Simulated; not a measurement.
Where the default PAW files enter, the runs use the earlier of the program's two default sets.

By PBEsol, the system below comes out a metal.

Open channels of Ta (Im-3m, bcc (W type), 1 atom a cell, 18.1 Å³ an atom, -5 GPa at this level) against energy

All values below come from PBEsol (plane waves, PAW).

Direction: normal of (001); mesh across the current 28×28; rigid bands, no spin-orbit coupling.

| E − E_F (eV) | G/A, both spins (10¹⁵ S/m²) |
|---|---|
| -1.4 | 1.6 |
| -1.2 | 1.5 |
| -1.0 | 1.5 |
| -0.8 | 1.6 |
| -0.6 | 1.6 |
| -0.4 | 1.9 |
| -0.2 | 2.1 |
| 0.0 | 1.8 |
| 0.2 | 1.5 |
| 0.4 | ? |
| 0.6 | ? |
| 0.8 | 0.76 |
| 1.0 | 0.64 |
| 1.2 | 0.62 |
| 1.4 | 0.62 |

Q: Complete the blanks.

A: 
- 0.4, G/A, both spins (10¹⁵ S/m²): 1.3
- 0.6, G/A, both spins (10¹⁵ S/m²): 0.98
